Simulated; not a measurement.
Levels about the gap of amorphous Si20H20O30 (70 atoms in a cell of 1216 Å³, 1.45 g/cm³; zone centre alone, so wide bands show as single levels with stretches between that a denser mesh fills), at the geometry that PBE relaxed, where it gives -0.3 GPa on a denser mesh. Exact exchange is cut at the faces of this small cell, which leaves a finite-size error. The participation number counts the atoms over which a state spreads; weights are charges in smoothed Voronoi cells. The levels come from a single point, so bond lengths are those of that geometry. Method of the levels: HSE06, scalar-relativistic without spin-orbit coupling. Sampling: the zone centre alone; Fermi-Dirac width 0.01 eV; collinear spin, started from moments on atoms (the moments died out). With H counted as +1, formal charges would leave 40 electrons over, but H bound to Si counts as -1. Here only some of the H is bound to Si, so part of these electrons stays over, as in Si-Si bonds. The level spacing at the Fermi energy may still part defect states and needn't be the gap between the bands. At PBE the levels at the empty edge of the gap are localised (band-tail or defect states).

It comes from a melt-quench run on a machine-learned potential (CHGNet), relaxed afterwards by DFT. O atoms were pushed apart under 1.9 Å during the dynamics, to hinder bonds among them. The hot cell was allowed to widen where its pressure passed 15 GPa, and any such widening was taken back towards the set density. It is the lowest in DFT energy of 2 quenches. It is a model cell: composition and starting density were chosen by hand, and all elements were melted together. No dispersion term was used. Its density started from a set value of 1.45 and ended at 1.45 g/cm³. Cooling (nominally 420 K/ps over its main leg) ran many orders faster than in experiment, which tends to leave more defects and strain. One small periodic cell is one sample of the glass; other quenches scatter about these values. The volume was held where the preparation left it, at a PBE pressure of -0.3 GPa (tension). Stress components on the final sampling reach 0.6 GPa. Cycles of charging lowered its energy after that relaxation.

```tsv
E - E(highest filled), eV	filling	spin	participation number	largest on	weight Si	weight O	weight H
-2.03	filled	up	11.7	Si, 2 neighbours	0.71	0.23	0.06
-1.43	filled	dn	13.8	Si, 4 neighbours	0.67	0.29	0.04
-1.43	filled	up	13.8	Si, 4 neighbours	0.67	0.29	0.04
-0.81	filled	up	5.8	Si, 3 neighbours	0.70	0.24	0.07
-0.81	filled	dn	5.8	Si, 3 neighbours	0.70	0.24	0.07
0.00	filled	up	8.2	Si, 3 neighbours	0.73	0.16	0.11
0.00	filled	dn	8.2	Si, 3 neighbours	0.73	0.16	0.11
2.89	empty	up	16.5	Si, 4 neighbours	0.64	0.20	0.15
2.89	empty	dn	16.5	Si, 4 neighbours	0.64	0.20	0.15
2.96	empty	dn	6.1	Si, 2 neighbours	0.62	0.25	0.12
2.96	empty	up	6.1	Si, 2 neighbours	0.62	0.25	0.12
3.12	empty	up	24.2	Si, 4 neighbours	0.62	0.23	0.15
3.12	empty	dn	24.2	Si, 4 neighbours	0.62	0.23	0.15
3.17	empty	dn	15.7	Si, 4 neighbours	0.66	0.22	0.12
```

Both spins have the same levels; the list is cut at its two ends, which leaves out the spin partners of the levels at -2.03 and 3.17 eV. Most localised among these is the filled level at -0.81 eV, on a Si atom, which has 3 neighbours (O 1.68 Å, O 1.72 Å, O 1.91 Å).
